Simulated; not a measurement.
A free linear chain of Si atoms, stretched and compressed along its axis from its relaxed period of 4.433 Å, which holds two equally spaced atoms, with atoms relaxed at each length.

Method: PBE (plane waves to 420 eV, PAW). Mesh 1×1×70. No spin polarisation, so a magnetic state wasn't tested. Isolated but for its images some 11 Å away. A hypothetical model. Only distortions within the start's symmetry and period were free. Buckling under compression is shut out by symmetry and the short period. Energies are free energies at a Fermi–Dirac width of 0.02 eV, from the unstrained cell.

```csv
strain (%),energy (meV a period),axial force (nN)
-3.0,(withheld),(withheld)
-1.5,(withheld),(withheld)
0.0,0,0.00
+1.5,+9,+0.40
+3.0,+34,+0.74
```

**Question.** What belongs in the gaps?

**Answer.** 
- -3.0, energy (meV a period): +34
- -3.0, axial force (nN): -0.85
- -1.5, energy (meV a period): +8
- -1.5, axial force (nN): -0.44
